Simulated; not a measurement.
Consider a (001) superlattice of 6 double layers of GaAs and 6 of InP (both in the zinc blende type), in-plane lattice that of InP; the last plane of InP is replaced by that of GaAs, so both interfaces are alike; the cell holds Ga6As7In6P5.

Computed with PBE (plane waves to 420 eV, PAW). Spin–orbit coupling is left out; PBE gaps are too small against experiment. Its k-point mesh 7×7×1, Fermi–Dirac width 0.01 eV.

### Question
Predict its period and gap.

### Answer
```
Property                                                                                Result
-----------------------------------------------------------------------  ---------------------
period                                                                                 34.78 Å
in-plane lattice vector                                                                4.215 Å
strain of bulk GaAs held on this lattice, in plane and along the normal  +3.74 %, then -3.25 %
PBE gap of the superlattice over the mesh and listed points off it               under 0.05 eV
```
